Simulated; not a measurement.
A 96-atom cell of N on the O site in wurtzite ZnO, charge −1, off equilibrium (a step of a relaxation). Calculation: PBE, PAW (plane waves to 420 eV). 2×2×2 shifted k-points, no spin polarisation. The relaxation began from host sites, with small random moves. Other starts of this defect can end lower.

```
96
Lattice="9.838 0.000 0.000 0.000 11.360 0.000 0.000 0.000 10.588" Properties=species:S:1:pos:R:3 pbc="T T T"
Zn    -0.012     1.946     5.312
Zn    -0.001     3.766     2.583
Zn     1.580     0.945     2.641
Zn     1.646     4.739     5.283
N      0.047     1.929     2.009
O      0.019     3.740     4.678
O      1.645     0.970     4.590
O      1.642     4.732     1.939
Zn    -0.033     1.924    10.539
Zn     0.008     3.785     7.928
Zn     1.635     0.954     7.936
Zn     1.589     4.724    10.610
O     -0.002     1.889     7.300
O     -0.040     3.820     9.909
O      1.630     0.961     9.997
O      1.641     4.732     7.301
Zn     0.009     7.571     5.286
Zn    -0.049     9.484     2.609
Zn     1.647     6.621     2.639
Zn     1.633    10.408     5.285
O     -0.004     7.582     1.999
O     -0.003     9.467     4.637
O      1.641     6.623     4.654
O      1.590    10.405     1.967
Zn     0.000     7.574    10.588
Zn     0.005     9.467     7.925
Zn     1.640     6.632     7.925
Zn     1.679    10.459    10.578
O      0.009     7.571     7.292
O      0.008     9.465     9.944
O      1.631     6.627     9.936
O      1.635    10.408     7.288
Zn     3.274     1.891     5.279
Zn     3.226     3.762     2.630
Zn     4.911     0.951     2.637
Zn     4.914     4.734     5.279
O      3.274     1.868     1.944
O      3.276     3.785     4.637
O      4.927     0.952     4.646
O      4.917     4.729     1.991
Zn     3.221     1.895    10.593
Zn     3.274     3.791     7.939
Zn     4.925     0.950     7.939
Zn     4.920     4.725    10.578
O      3.281     1.886     7.298
O      3.277     3.778     9.939
O      4.915     0.939     9.939
O      4.919     4.729     7.300
Zn     3.275     7.566     5.287
Zn     3.272     9.466     2.644
Zn     4.927     6.631     2.638
Zn     4.919    10.422     5.282
O      3.287     7.569     1.998
O      3.284     9.461     4.641
O      4.928     6.626     4.644
O      4.917    10.421     1.994
Zn     3.272     7.568    10.581
Zn     3.278     9.458     7.934
Zn     4.920     6.620     7.938
Zn     4.918    10.405    10.579
O      3.273     7.579     7.295
O      3.271     9.466     9.938
O      4.913     6.630     9.933
O      4.912    10.409     7.293
Zn     6.564     1.893     5.278
Zn     6.547     3.762     2.585
Zn     8.162     0.938     2.686
Zn     8.204     4.726     5.284
O      6.575     1.844     2.028
O      6.557     3.794     4.641
O      8.211     1.002     4.665
O      8.212     4.792     1.996
Zn     6.615     1.873    10.573
Zn     6.551     3.788     7.935
Zn     8.191     0.951     7.933
Zn     8.142     4.716    10.590
O      6.551     1.890     7.294
O      6.560     3.790     9.931
O      8.239     0.914     9.969
O      8.200     4.727     7.299
Zn     6.557     7.565     5.288
Zn     6.554     9.460     2.635
Zn     8.193     6.622     2.634
Zn     8.201    10.418     5.278
O      6.563     7.571     1.991
O      6.554     9.467     4.653
O      8.203     6.621     4.651
O      8.187    10.446     2.048
Zn     6.557     7.581    10.585
Zn     6.554     9.474     7.929
Zn     8.192     6.632     7.936
Zn     8.258    10.406    10.576
O      6.561     7.582     7.293
O      6.562     9.459     9.942
O      8.195     6.624     9.931
O      8.204    10.413     7.300
```

Q: Which atoms (counted from 1) feel the largest forces, and how much energy is released by the end of this relaxation?

A: 
| atom | Fx | Fy | Fz | size (eV/Å) |
|---|---|---|---|---|
| Zn67 | 1.70 | 0.88 | -0.52 | 1.98 |
| Zn9 | 0.34 | 0.12 | 1.71 | 1.75 |
| O6 | -0.07 | 1.28 | -0.09 | 1.29 |
| O7 | 0.17 | -0.43 | 1.16 | 1.25 |
| O15 | -0.01 | -0.17 | -1.21 | 1.22 |
| N5 | -1.02 | -0.38 | -0.52 | 1.21 |
Relaxation lowers the energy by 0.87 eV.
